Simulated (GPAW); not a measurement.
Worked example: self-consistent single point of TiS2 (P-3m1, 3 atoms in the cell) in GPAW.

Level of theory: PBE+U, GPAW PAW datasets PBE (gpaw-data 1.0.1) (plane waves; GPAW).

```yaml
crystal:
  lattice:
    - [1.66988, -2.89231, 0.00000]
    - [1.66988, 2.89231, 0.00000]
    - [0.00000, 0.00000, 5.58258]
  atoms:
    - { symbol: Ti, position: [0.00000, 0.00000, 0.00000] }
    - { symbol: S, position: [0.33333, 0.66667, 0.25000] }
    - { symbol: S, position: [0.66667, 0.33333, 0.75000] }
```

Reference input (self-consistent single point, DFT PBE, plane waves, GPAW PAW datasets PBE (gpaw-data 1.0.1)): mode = pw; ecut = 800 eV; xc = PBE; kpts = 11 11 6; mesh shift (steps) = 0 0 0; occupations.name = fermi-dirac; occupations.width = 0.1 eV; nbands = -7; convergence.forces = 0.001 eV/Å; symmetry.symmorphic = false; symmetry.tolerance = 0.0005; maxiter = 100. This run's input differs from it in these lines:

```diff
@@ -15,2 +15,3 @@
             xc='PBE',
+            setups={'Ti': ':d,4.0'},
             kpts={'size': (11, 11, 6), 'gamma': True},
```

The program printed (abridged):

```
     iter     time        total  log10-change:
                         energy   eigst   dens  force
iter:   1 --:--:--   -17.033329
iter:   2 --:--:--   -16.667501   -0.73  -1.07
iter:   3 --:--:--   -15.852107   -1.43  -1.11
iter:   4 --:--:--   -15.751353   -1.96  -1.29
iter:   5 --:--:--   -16.059851   -0.90  -1.39
iter:   6 --:--:--   -16.215383   -1.64  -1.45
iter:   7 --:--:--   -15.785944   -1.34  -1.39
iter:   8 --:--:--   -15.792530   -2.40  -2.35
iter:   9 --:--:--   -15.793889c  -2.85  -2.49
iter:  10 --:--:--   -15.793771c  -3.32  -2.36
iter:  11 --:--:--   -15.793633c  -4.48  -3.14
iter:  12 --:--:--   -15.793621c  -5.62  -3.28
iter:  13 --:--:--   -15.793620c  -5.48  -3.29
   [... 6 lines left out ...]
iter:  20 --:--:--   -15.793724c  -6.11  -3.79
iter:  21 --:--:--   -15.793735c  -6.80  -3.88
iter:  22 --:--:--   -15.793741c  -7.32  -3.90
iter:  23 --:--:--   -15.793747c  -7.38  -3.94
iter:  24 --:--:--   -15.793744c  -7.79c -4.09c
iter:  25 --:--:--   -15.793742c  -7.92c -4.17c -2.55
iter:  26 --:--:--   -15.793747c  -7.40c -4.24c -2.20
iter:  27 --:--:--   -15.793747c  -7.79c -4.67c -2.19
iter:  28 --:--:--   -15.793747c  -8.70c -5.01c -2.99
iter:  29 --:--:--   -15.793747c  -9.46c -5.08c -2.94
iter:  30 --:--:--   -15.793748c  -9.86c -5.19c -3.18c
Converged after 30 iterations.

Dipole moment: (-0.000000, 0.000000, -0.000000) |e|*Ang

Energy contributions relative to reference atoms: (reference = -44939.254077)

Kinetic:        +28.283066
Potential:      -29.489355
External:        +0.000000
XC:             -14.973216
Entropy (-ST):   -0.006202
Local:           +0.388858
SIC:             +0.000000
--------------------------
Free energy:    -15.796849
Extrapolated:   -15.793748

Showing only first 2 kpts
 Kpt  Band  Eigenvalues  Occupancy
  0    10      6.86647    1.42517
  0    11      6.86648    1.42514
  0    12      7.81025    0.00039
  0    13      7.81030    0.00039

  1    10      6.81690    1.60553
  1    11      6.81691    1.60552
  1    12      7.80727    0.00041
  1    13      7.80732    0.00041

Fermi level: 6.95727

Gap: 0.260 eV
Transition (v -> c):
   [... lines left out ...]
Direct gap: 0.944 eV
Transition at: (s=0, k=0, n=11, [0.00, 0.00, 0.00])
Energy (eV): -15.793748

Forces in eV/Ang:
  0 Ti    0.00000    0.00000    0.00000
  1 S     0.00000    0.00000    0.80721
  2 S     0.00000   -0.00000   -0.80721

Stress tensor:
    -0.072816    -0.000000    -0.000000
    -0.000000    -0.072816     0.000000
    -0.000000     0.000000    -0.065762
Stress (GPa, Voigt): [-11.6665 -11.6665 -10.5362   0.      -0.      -0.    ]
```

The run converged in 30 iterations. GPAW prints stress with tension positive. Against the reference run the pressure goes from 7.60 to 11.29 GPa and the largest force goes from 0.652 to 0.807 eV/Å.

The starting cell has typed, rounded lattice constants, without a prior relaxation at this level. Its lattice was rescaled by a random factor within 2.5 % of one. Spin polarisation is off, so a magnetic state, if there is one, cannot be reached. The U value is a test value; Ti is formally Ti4+ here, with an empty d shell. With a pressure of about 11 GPa the cell is away from its equilibrium volume at this level. On this mesh the run with U has an indirect gap of 0.26 eV, while the reference run without U has no gap.

Cost on one core of a shared machine: roughly 3 min.
